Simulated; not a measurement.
# A 2x1 cell of the 1x1 (110) surface of zinc-blende InP (cut with top plane In + P), relaxed from a rattled start

Calculation: PBE (plane waves to 420 eV, PAW).

Slab: 20 atoms, 8.9 Å thick at the start (thin: gaps and levels are the slab's own); k 3x4x1, smearing 0.01 eV, dipole-corrected; 8 atoms held, the rest relaxed; no symmetry held; no spin, no spin-orbit, no U.

energy released by relaxation: 0.41 eV (from undoing random shifts of up to about 0.16 Å off the already relaxed surface, so set by the rattle and not the energy of the surface's own buckling)
energy gained against the symmetric clean supercell: 0.000 eV
cost: roughly 7 core-minutes
